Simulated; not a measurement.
SiO2, response to strain and stress

The parent structure is SiO₂ (space group P4_2/nmc, No. 137; a = 2.8211 Å, c = 8.6033 Å). Axes: x, y, z lie along a, b, c of the conventional cell.

Atoms relax in every strained cell; under biaxial strain the out-of-plane vector relaxes, under stress the whole cell.

The values are results of PBEsol, PAW, 420 eV (no spin-orbit coupling), not measurements.

Candidates:
(a) biaxial strain +2.88 %, plane normal [001]
(b) isotropic strain +3.03 %
(c) uniaxial strain ε_zz = +1.57 %
(d) isotropic strain +5.84 %

Before the change:

| Item | Result |
|---|---|
| Pressure | 0.00 GPa |

Order them by pressure, highest first.

(c) uniaxial strain ε_zz = +1.57 % (-0.18 GPa), (a) biaxial strain +2.88 %, plane normal [001] (-5.58 GPa), (b) isotropic strain +3.03 % (-6.50 GPa), (d) isotropic strain +5.84 % (-10.81 GPa)

No symmetry-breaking start was tried, so stability is untested. So far from ambient conditions the real material may have changed phase. The base is a generated model structure; SiO2 need not exist in this form. It consists of separate sheets of linked SiO₄ tetrahedra stacked along c, which is why stretching c alone builds up so little tension. PBEsol was run without a dispersion correction, so the sheet spacing and the small pressure of (c) are uncertain.
